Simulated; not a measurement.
A geometry from early in the relaxation of the (111) surface of fcc Ir, one row in 2 of the top plane missing (bottom of the slab: a bare face, its two planes held).

```xyz
11
Lattice="2.7372 0.0000 0.0000 -2.7372 4.7410 0.0000 0.0000 0.0000 27.5000" Properties=species:S:1:pos:R:3 pbc="T T T"
Ir    -1.3686     3.9508     8.1627
Ir     0.0000     1.5803     8.1627
Ir     0.0000     3.1606    10.3976
Ir     1.3686     0.7902    10.3976
Ir    -1.3686     2.3638    12.6292
Ir     0.0000     0.0024    12.6289
Ir     0.0000     1.5803    14.8873
Ir    -1.3686     3.9552    14.9101
Ir     1.3686     0.8077    17.1414
Ir     0.0000     3.1897    17.1534
Ir    -1.3686     2.3238    19.1480
```

Slab: 11 atoms, 11.2 Å thick at the start with caps and adatoms (thin: gaps and levels are the slab's own); k 16x8x1, smearing 0.1 eV, dipole-corrected; one frame; start symmetry kept, larger cells not searched; no spin, no spin-orbit, no U.

Task: Which of the free atoms feel forces over three tenths of the largest in PBE, and what are they? Held atoms (counted from 1): 1, 2, 3, 4.

Result: 

```csv
atom,Fx (eV/Å),Fy,Fz
Ir10,0.00,0.78,-0.48
Ir11,0.00,-0.39,0.47
Ir9,0.00,-0.34,-0.17
Ir7,0.00,-0.04,-0.25
```
